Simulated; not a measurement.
Worked example: self-consistent single point of SiO2 (P4_12_12, 12 atoms in the cell) in the unnamed code.

Method of the run: HSE06, PAW files made with PBE (plane waves; the unnamed code).

```xyz
12
Lattice="4.9537 0.0000 0.0000 0.0000 4.9537 0.0000 0.0000 0.0000 6.8798" Properties=species:S:1:pos:R:3 pbc="T T T"
Si     3.4610     3.4610     3.4399
Si     3.9696     0.9841     5.1599
Si     1.4928     1.4928     0.0000
Si     0.9841     3.9696     1.7200
O      4.4265     3.7717     2.2023
O      3.6589     1.9496     3.9223
O      0.5272     1.1820     5.6422
O      1.2948     3.0041     0.4823
O      1.9496     3.6589     2.9576
O      1.1820     0.5272     1.2376
O      3.0041     1.2948     6.3975
O      3.7717     4.4265     4.6775
```

Reference input (self-consistent single point, DFT, HSE06, plane waves, PAW files made with PBE): basis.ecutwfc = 420 eV; kpoints.mp_grid.grid = 4 4 2; hamiltonian.xc = hse06; hamiltonian.pseudopotentials = {kind: paw} (the program's default PAW files); scf.occupations.method = gaussian; scf.occupations.width = 0.05 eV. This run's input differs from it in these lines:

Unnamed-code input:
```diff
@@ -20,3 +20,3 @@
 basis:
-  ecutwfc: 420.0
+  ecutwfc: 250.0
 kpoints:
```

Log, with long lists cut:

```
   [... inner SCF lines left out ...]
SCF 1 stopped early in 5 iterations: F = -7084.287230 eV  dr2 = 2.71e-4
Functional: x = pbe(κ = 0.804, μ = 0.2195149727645171) + 0.25 (exact − pbe) at short range (hse, ω = 0.20786987370883472 Å⁻¹), c = pbe(β = 0.06672455060314922); HSE06 as pw.x's `hse` composes it (authors' and Libxc's form: `xc: wpbeh`)
Exchange kernel: α = 0.2500, screened, ω = 0.2079 Å⁻¹, Wigner–Seitz truncation, v(0) = 1034.4873 eV·Å³, q-mesh 4×4×2, nearest image of the exchange supercell L = 13.76 Å, pair-density grid 24×24×32, without the augmentation charges, whose exchange [...]
SCF 2 stopped early in 6 iterations: F = -7086.622008 eV  dr2 = 3.73e-7
hybrid outer 1: dexx = +2.007e-2 eV, tail = 3.94e-5 eV
Exchange kernel: α = 0.2500, screened, ω = 0.2079 Å⁻¹, Wigner–Seitz truncation, v(0) = 1034.4873 eV·Å³, q-mesh 4×4×2, nearest image of the exchange supercell L = 13.76 Å, pair-density grid 24×24×32, without the augmentation charges, whose exchange [...]
SCF 3 converged in 4 iterations: F = -7086.622405 eV  dr2 = 2.95e-9
hybrid outer 2: dexx = +6.738e-7 eV, tail = 2.02e-8 eV, Δε = 1.91e-3 eV (about 4.53e-5 eV left of the loop's levels), ΔF = 2.99e-3 eV/Å (tail 3.03e-4)
hybrid SCF converged: 2 outer / 10 inner (+5 warm-up), last move |dexx| = 6.74e-7 eV, tail = 2.02e-8 eV
Stability not checked (fock_operator)
Free energy (F): -7086.622405 eV
Frozen-core exchange: fock
Internal energy: -7086.622405 eV  (E = F + TS)
E sigma→0 (E₀):  -7086.622405 eV
Fermi energy:    3.956629 eV
--- Forces (eV/Å), atoms counted from 1 ---
  atom   1  Si     0.02577463     0.02577463    -0.00000000
  atom   2  Si    -0.02577463     0.02577463    -0.00000000
  atom   3  Si    -0.02577463    -0.02577463     0.00000000
  atom   4  Si     0.02577463    -0.02577463     0.00000000
   [... lines left out ...]
  atom  12  O      0.03119510    -0.21083781     0.28026746
--- Stress (GPa, compression-positive) ---
        5.660374       0.000000       0.000000
        0.000000       5.660374       0.000000
        0.000000       0.000000       6.070175
  P = ⅓ Tr σ = 5.7970 GPa (57.970 kbar)
  The stress holds the Pulay correction. Without it, at fixed plane waves, as pw.x and ABINIT print it: P = -46.1817 GPa
```

The run converged, with 15 iterations in all over 3 SCF loops. Against the reference run the free energy rises by 924 meV/atom, the pressure goes from 4.50 to 5.80 GPa, the largest force goes from 0.236 to 0.352 eV/Å and the gap on the mesh goes from 7.627 to 7.450 eV.

The starting cell comes from a database of computed structures (which also holds hypothetical and non-ambient phases and stackings), without a prior relaxation at this level. Its lattice was rescaled by a random factor within 2.5 % of one. The unnamed code's pressure includes its estimate of the finite-basis (Pulay) stress. Without the estimate this run gives -46.18 GPa. The cutoff lies below the one recommended for these files.

Cost on one core of a shared machine: roughly 60 s.
